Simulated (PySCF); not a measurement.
A user runs PySCF on Li (P6_3/mmc, 2 atoms in the cell) and asks whether the run is sound. The aim is a self-consistent single point with DFT PBESOL, Gaussian basis gth-dzvp-molopt-sr, GTH pseudopotentials gth-pbe, FFT density fitting with multigrid.

Cell that was meant: a = 3.0148 Å, b = 3.0148 Å, c = 5.1083 Å, α = 90.00°, β = 90.00°, γ = 120.00°.

Part of the input:

```python
kmf.max_cycle = 60
kmf.diis_start_cycle = 5
kmf.damp = 0.7
kmf.kernel()

res = dict(e_tot=kmf.e_tot, converged=kmf.converged, nao=cell.nao, mesh=cell.mesh, nelectron=cell.nelectron)
np.savez('results.npz', **res)
eps, occ = np.array(kmf.mo_energy), np.array(kmf.mo_occ)
nk = len(kmf.kpts)
res.update(mo_energy=eps, mo_occ=occ)
```

The program printed (abridged):

```
[INPUT] verbose = 4
[INPUT] num. atoms = 2
[INPUT] num. electrons = 6
[INPUT] charge = 0
[INPUT] spin (= nelec alpha-beta = 2S) = 0
   [... lines left out ...]
diis_start_cycle = 5
diis_space = 8
diis_damp = 0
SCF conv_tol = 1e-08
SCF conv_tol_grad = None
SCF max_cycles = 60

******** PBC SCF flags ********
N kpts = 4
Exchange divergence treatment (exxdiv) = ewald
    madelung (= occupied orbital energy shift) = 0.27759902429419864
    Total energy shift due to Ewald probe charge = -1/2 * Nelec*madelung = -0.832797072883
DF object = <pyscf.pbc.df.fft.FFTDF object>
Uniform grid, mesh = [33 33 53]
Set gradient conv threshold to 0.0001
nelec by numeric integration = 6.00000000000115
init E= -13.5866357310233
WARN: HOMO 0.0171888595571 == LUMO 0.0171888855093
cycle= 1 E= -14.7757820759795  delta_E= -1.19  |g|= 0.656  |ddm|= 9.54
WARN: HOMO 0.023878765878 == LUMO 0.0244546164285
cycle= 2 E= -14.7848595545493  delta_E= -0.00908  |g|= 0.454  |ddm|= 3.43
WARN: HOMO 0.0282415808806 == LUMO 0.0292184814787
cycle= 3 E= -14.7893135103629  delta_E= -0.00445  |g|= 0.311  |ddm|= 2.13
  HOMO = 0.031126801791  LUMO = 0.0323850398949  gap/eV = 0.03424
cycle= 4 E= -14.7914414338076  delta_E= -0.00213  |g|= 0.211  |ddm|= 1.56
   [... lines left out ...]
  HOMO = 0.0370267020056  LUMO = 0.0389463336643  gap/eV = 0.05224
cycle= 6 E= -14.7932784582222  delta_E= -2.06e-05  |g|= 0.00247  |ddm|= 0.458
  HOMO = 0.0370662214623  LUMO = 0.0389862052386  gap/eV = 0.05225
cycle= 7 E= -14.7932787014503  delta_E= -2.43e-07  |g|= 7.66e-07  |ddm|= 0.0444
  HOMO = 0.0370662444329  LUMO = 0.038986236285  gap/eV = 0.05225
cycle= 8 E= -14.7932787014503  delta_E= -6.22e-14  |g|= 2.75e-08  |ddm|= 2.09e-05
  HOMO = 0.0370662442911  LUMO = 0.0389862361972  gap/eV = 0.05225
nelec by numeric integration = 6.000000000004569
Extra cycle  E= -14.7932787014503  delta_E= -1.6e-14  |g|= 5.83e-09  |ddm|= 2.62e-07
converged SCF energy = -14.7932787014503
electrons per cell = 6.000000
highest filled level = 0.037066 Ha, lowest empty level = 0.038986 Ha
```

Task: Is anything amiss in this input, and did it matter?

Result: The run is not sound. The fault is whole-number occupations without smearing in a metal. PySCF here fills the lowest levels over all k-points, each either full or empty. A metal has bands that cross the Fermi level, so nearly degenerate levels there can be filled unevenly, and the energy converges slowly with the k-mesh. To fix it, use a smearing (or tetrahedra) with enough empty bands. The run converged in 8 iterations without an error; against the sound input the free energy goes up by 45.5 meV/atom. This rise comes from the −TS term, which only the smeared run has: the internal energy is in fact lower without smearing (-402.5456 eV against -402.5313 eV per cell), so the rise doesn't measure the harm done. The full log also holds: “WARN: HOMO 0.0171888595571 == LUMO 0.0171888855093” and “WARN: HOMO 0.023878765878 == LUMO 0.0244546164285”.

The sound input it was made from differs as follows (other fixes are possible):
```diff
+kmf = scf.addons.smearing_(kmf, sigma=0.00367493, method='fermi')
+res.update(e_free=kmf.e_free, e_zero=kmf.e_zero)
```

With that input, the run converged in 8 iterations: free energy E − TS -402.6365 eV; Fermi level (on the code's own zero) 1.09 eV (DFT PBESOL, Gaussian basis gth-dzvp-molopt-sr, GTH pseudopotentials gth-pbe, FFT density fitting with multigrid).

On the sound input: the starting cell comes from a database of computed structures (which also holds hypothetical and non-ambient phases and stackings), without a prior relaxation at this level. Values carry the incompleteness of an atom-centred basis. The mesh is very coarse (it stands for a supercell whose shortest vector is 5 Å): a converged loop gives no converged values here.
